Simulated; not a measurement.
## Pressure series in Ge2Sb2Te5

Base system: Ge2Sb2Te5 in the Petrov stacking, one of several proposed layer orders, with Ge layers nearest the van der Waals gaps and Sb layers inside the blocks (space group P-3m1, No. 164; a = 4.214 Å, c = 17.690 Å).

Cell and atoms are relaxed at each pressure.

The values are results of DFT with r2SCAN+rVV10, PAW potentials and a 500 eV plane-wave cutoff, spin-orbit coupling left out, earlier PAW set, not measurements.

Candidates:
(a) pressure 0.7 GPa
(b) pressure 1.5 GPa
(c) pressure 0.3 GPa
(d) pressure 3 GPa

Before the change:

| Property | Value |
|---|---|
| c/a ratio | 4.198 |

Order them by c/a ratio, lowest first.

(d) pressure 3 GPa (4.084), (b) pressure 1.5 GPa (4.122), (a) pressure 0.7 GPa (4.154), (c) pressure 0.3 GPa (4.180)

Load acts through the strain it causes; cell and atoms are relaxed under it. Stability against distortions was not tested. The final runs are not spin-polarised.
